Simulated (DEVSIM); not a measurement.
Structure: TiN/Al2O3/n-Ge capacitor, at 300 K.

```csv
layer (left to right),material,thickness (nm),Nd (cm⁻³)
1,Al2O3,20.0,-
2,Ge,520,6.5e17
```

Metal gate on the left, work function 4.7 eV. Fixed charge at the semiconductor interface -8.7e10 cm⁻² (in units of +e); no interface traps.

Constants are typed, rounded textbook-type inputs, not results; the design itself was drawn at random and stands for no fabricated device. Values at 300 K.

```
parameter      Al2O3       Ge
-------------  -----  -------
gap (eV)         6.8    0.664
affinity (eV)   1.35        4
permittivity       9       16
Nc (cm⁻³)          -  1.04e19
Nv (cm⁻³)          -     6e18
```

DEVSIM, 1D Poisson equation in equilibrium, Boltzmann statistics, complete ionisation; no quantum confinement or tunnelling. Metal contacts follow the ideal Schottky-Mott rule: no Fermi-level pinning, no interface dipoles.

Question: Tabulate band edges, carrier densities and field at -0.4 V on the gate.

Answer: Energies count from the Fermi level of the right contact; mesh points crowd at the junctions.

```tsv
x (μm)	Ec (eV)	Ev (eV)	n (cm⁻³)	p (cm⁻³)	field (V/cm)
0.000	3.750	-3.050	< 1e2	< 1e2	-350000
0.001079	3.712	-3.088	< 1e2	< 1e2	-350000
0.003172	3.638	-3.162	< 1e2	< 1e2	-350000
0.006846	3.508	-3.292	< 1e2	< 1e2	-350000
0.01430	3.244	-3.556	< 1e2	< 1e2	-350000
0.01746	3.133	-3.667	< 1e2	< 1e2	-350000
0.01920	3.071	-3.729	< 1e2	< 1e2	-350000
0.02052	0.382	-0.282	3.9e12	1.1e14	-200000
0.02227	0.348	-0.316	1.5e13	2.9e13	-190000
0.02557	0.288	-0.376	1.5e14	2.9e12	-170000
0.03207	0.195	-0.469	5.5e15	8.0e10	-120000
0.05175	0.081	-0.583	4.6e17	9.6e8	-15000
0.08349	0.072	-0.592	6.5e17	6.7e8	-79
0.1502	0.072	-0.592	6.5e17	6.7e8	≈ 0
0.3279	0.072	-0.592	6.5e17	6.7e8	≈ 0
0.4326	0.072	-0.592	6.5e17	6.7e8	≈ 0
0.4859	0.072	-0.592	6.5e17	6.7e8	≈ 0
0.5130	0.072	-0.592	6.5e17	6.7e8	≈ 0
0.5298	0.072	-0.592	6.5e17	6.7e8	≈ 0
0.5356	0.072	-0.592	6.5e17	6.7e8	≈ 0
0.5383	0.072	-0.592	6.5e17	6.7e8	≈ 0
0.5400	0.072	-0.592	6.5e17	6.7e8	≈ 0
```
